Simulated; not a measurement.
**What Se → As does to CdSe**

Start from CdSe in the zinc blende structure (space group F-43m, No. 216; a = 6.1964 Å).

It is then changed as follows: As takes the place of Se on all its sites; the structure is relaxed again.

Method: PBE (PAW; 420 eV plane waves; without spin-orbit coupling), earlier PAW set. Settings: 13×13×13 k-points, 0.05 eV Fermi–Dirac smearing, for the changed cell.

```
quantity                                  base          changed        shift
-----------------------------  ---------------  ---------------  -----------
volume per atom                       29.74 Å³         28.85 Å³     -0.89 Å³
density                             5.34 g/cm³       5.39 g/cm³  +0.05 g/cm³
lattice parameter a                    6.196 Å          6.134 Å    -0.0627 Å
space group                    F-43m (No. 216)  F-43m (No. 216)            –
shortest interatomic distance          2.683 Å          2.656 Å     -0.027 Å
band gap                               0.49 eV             zero            –
```

Final structure:

```xyz
2
Lattice="0.0000 3.0669 3.0669 3.0669 0.0000 3.0669 3.0669 3.0669 0.0000" Properties=species:S:1:pos:R:3 pbc="T T T"
As     4.6003     4.6003     4.6003
Cd     0.0000     0.0000     0.0000
```

No phonon test of stability was made. As relaxed here, CdAs is a hypothetical phase, not in the database extracts checked. All final runs are without spin polarisation. An odd electron count without spin: CdAs.
